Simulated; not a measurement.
Surface energy of the (21-30) surface of wurtzite ZnS (a metastable polymorph) in its 1x1 cell (cut with top plane S + Zn, bottom plane S + Zn), outermost plane spacing 0.42 Å in the ideal cut, worked from total energies, which count from the potentials' own zero.

Computed with PBE (plane waves to 420 eV, PAW).

Slab: 40 atoms, S20Zn20, 11.7 Å thick at the start; k 4x3x1, smearing 0.025 eV, dipole-corrected; all atoms relaxed; held to the start's symmetry, so lower structures may exist; no spin, no spin-orbit, no U.

```
quantity                                                value
---------------------------------------------  --------------
slab, S20Zn20                                  -84451.5395 eV
bulk cell, S2Zn2, on the slab's in-plane mesh   -8445.4572 eV
area of one face                                    64.149 Å²
```

Problem. What surface energy follows, as the mean over the slab's two faces?

Solution. the slab holds N = 10 bulk cells, so E(slab) − N·E(bulk) = 3.033 eV. Divided by 2A = 128.30 Å² this is 23.6 meV/Å², and with 1 eV/Å² = 16.02 J/m², γ = 0.38 J/m².
